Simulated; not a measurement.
Take NbAs (space group I4_1md, No. 109; a = 3.474 Å, c = 11.749 Å) as the base.

Computed with PBE, PAW, 420 eV (no spin-orbit coupling).

For the base:

The lattice parameter a is 3.474 Å and the c/a ratio is 3.382.

It is then changed as follows: full substitution As → B, then cell and atoms are relaxed.

Tabulated Pauling electronegativity and covalent radius: As 2.18, 1.19 Å; B 2.04, 0.84 Å.

**Question.** Estimate the effect on the lattice parameter a.

**Answer.** The lattice parameter a falls by 0.483 Å to 2.991 Å.

**Question.** Predict the new c/a ratio.

**Answer.** The c/a ratio grows by 0.503 (3.382 → 3.885).

Stability against distortions was not tested. As relaxed here, NbB is a hypothetical phase, not in the database extracts checked. All final runs are without spin polarisation.
